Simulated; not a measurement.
MoS2 (P-6m2, No. 187, 9 atoms in the cell: a slab of three MoS2 layers with vacuum along c, not a bulk crystal; start mp-1025874; a measured phase of this formula has another space group)

The numbers are results of LDA (PAW), not measurements.

Settings: plane-wave cutoff 520 eV, 12×12×2 k mesh (along the axes of the cell as run), Fermi–Dirac smearing 0.01 eV, no spin polarisation, scalar-relativistic PAW data made under PBE.

Cell (relaxed at this level):

```yaml
crystal:
  lattice:
    - [3.12144, 0.00000, 0.00000]
    - [-1.56072, 2.70325, 0.00000]
    - [0.00000, 0.00000, 27.64203]
  atoms:
    - { symbol: Mo, position: [0.66667, 0.33333, 0.00000] }
    - { symbol: Mo, position: [0.33333, 0.66667, 0.78166] }
    - { symbol: Mo, position: [0.33333, 0.66667, 0.21834] }
    - { symbol: S, position: [0.33333, 0.66667, 0.05623] }
    - { symbol: S, position: [0.33333, 0.66667, 0.94377] }
    - { symbol: S, position: [0.66667, 0.33333, 0.83791] }
    - { symbol: S, position: [0.66667, 0.33333, 0.16209] }
    - { symbol: S, position: [0.66667, 0.33333, 0.27448] }
    - { symbol: S, position: [0.66667, 0.33333, 0.72552] }
```

| Quantity | Value |
|---|---|
| band gap | 0.96 eV (on the SCF k mesh) |
| Γ–Γ gap | 2.25 eV |

Note: the relaxation could not lower the start's symmetry, so the cell can be a saddle point above a distorted one.

Spin–orbit coupling is not included.

A start named mp-… is a Materials Project structure, which need not be a measured phase.
